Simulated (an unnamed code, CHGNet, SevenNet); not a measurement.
# LaF3 (P6₃/mmc, No. 194, 8 atoms in the cell; start mp-8354; a measured phase of this formula has another space group): properties by level of theory

```tsv
level (code)	lattice parameter a (Å)	c axis length (Å)
CHGNet-r²SCAN	4.150	7.327
SevenNet-0	[?]	7.386
SevenNet-l3i5	[?]	7.383
PBE (unnamed code)	4.198	7.385
```

Question: Fill in the missing entries.

Answer: 
- SevenNet-0, lattice parameter a (Å): 4.189
- SevenNet-l3i5, lattice parameter a (Å): 4.192

Caveats: the relaxation could not lower the start's symmetry, so the cell can be a saddle point above a distorted one (CHGNet-r²SCAN, SevenNet-0, SevenNet-l3i5, PBE). The unnamed code's density-functional and Hartree–Fock values are scalar-relativistic unless marked +SOC, with PAW data made under PBE.

Computed values are for the static lattice.

A start named mp-… is a Materials Project structure, which need not be a measured phase.

The unnamed code is a quantum-chemistry and plane-wave program.
